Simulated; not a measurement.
Migration barriers of dopant-vacancy pairs in metallic hosts: PBE bands (plane waves to 420 eV, PAW, climbing-image NEB) beside r2SCAN single points (500 eV) at the PBE geometries. Forward barriers of single hops from the lowest site run, static nuclei, no finite-size correction. The rows are a random draw from the bands that converged and passed our checks of state and shape. Saddle orders were checked for a part of the study's bands only and are not shown. Vacancies start on their lattice site; split forms were not set up. Spin-orbit coupling is left out.

| Defect | Route | Hop (Å), direction in the unit cell | End over start, densest mesh run (eV) | Cell and PBE mesh | r2SCAN k-points | PBE (eV) | r2SCAN (eV) |
|---|---|---|---|---|---|---|---|
| Ru-vacancy pair (Ru on Mo, Mo vacant) in bcc Mo, charge 0 | Ru changes places with the vacancy (Ru-vacancy distance between ideal sites 2.74 Å throughout) | 2.74 along (0.50, 0.50, 0.50) | 0.00 | 36 sites, 2×2×3 shifted | same mesh | 0.87 | 0.98 |
| Ru-vacancy pair (Ru on Mo, Mo vacant) in bcc Mo, charge 0 | a nearby Mo jumps into the vacancy (Ru-vacancy distance between ideal sites 2.74 → 3.16 Å) | 2.70 along (0.50, 0.50, -0.49) | 0.03 | 36 sites, 2×2×3 shifted | same mesh | 1.03 | 1.10 |
| Ru-vacancy pair (Ru on Rh, Rh vacant) in fcc Rh, charge 0 | Ru changes places with the vacancy (Ru-vacancy distance between ideal sites 2.71 Å throughout) | 2.73 along (0.00, 0.50, 0.50) | 0.00 | 32 sites, 2×2×2 shifted | same mesh | 2.13 | … |
| Pt-vacancy pair (Pt on Ru, Ru vacant) in hcp Ru, charge 0 | Pt changes places with the vacancy (Pt-vacancy distance between ideal sites 2.66 Å throughout) | 2.54 along (-0.63, -0.32, 0.48) | 0.00 | 36 sites, 2×2×2 shifted along c | same mesh | 2.06 | 2.05 |
| Mo-vacancy pair (Mo on Cu, Cu vacant) in fcc Cu, charge 0 | a nearby Cu jumps into the vacancy (Mo-vacancy distance between ideal sites 2.57 → 3.63 Å) | 2.47 along (0.00, -0.48, 0.49) | 0.00 | 32 sites, 2×2×2 shifted | same mesh | 0.54 | 0.53 |
| Ag-vacancy pair (Ag on Ru, Ru vacant) in hcp Ru, charge 0 | Ag changes places with the vacancy (Ag-vacancy distance between ideal sites 2.66 Å throughout) | 2.42 along (-0.61, -0.31, 0.45) | 0.00 | 36 sites, 2×2×2 shifted along c | same mesh | 1.25 | 1.22 |
| Ru-vacancy pair (Ru on Al, Al vacant) in fcc Al, charge 0 | Ru changes places with the vacancy (Ru-vacancy distance between ideal sites 2.86 Å throughout) | 3.25 along (0.00, 0.57, 0.57) | 0.00 | 32 sites, 3×3×3 shifted | same mesh | 1.85 | 2.05 |
| Zr-vacancy pair (Zr on Al, Al vacant) in fcc Al, charge 0 | Zr changes places with the vacancy (Zr-vacancy distance between ideal sites 2.86 Å throughout) | 2.73 along (0.00, 0.48, 0.48) | 0.00 | 32 sites, 3×3×3 shifted | same mesh | 1.08 | … |

Task: What belongs in the gaps?

Result: 
- Zr-vacancy pair (Zr on Al, Al vacant) in fcc Al, charge 0, r2SCAN (eV): 1.21
- Ru-vacancy pair (Ru on Rh, Rh vacant) in fcc Rh, charge 0, r2SCAN (eV): 2.07
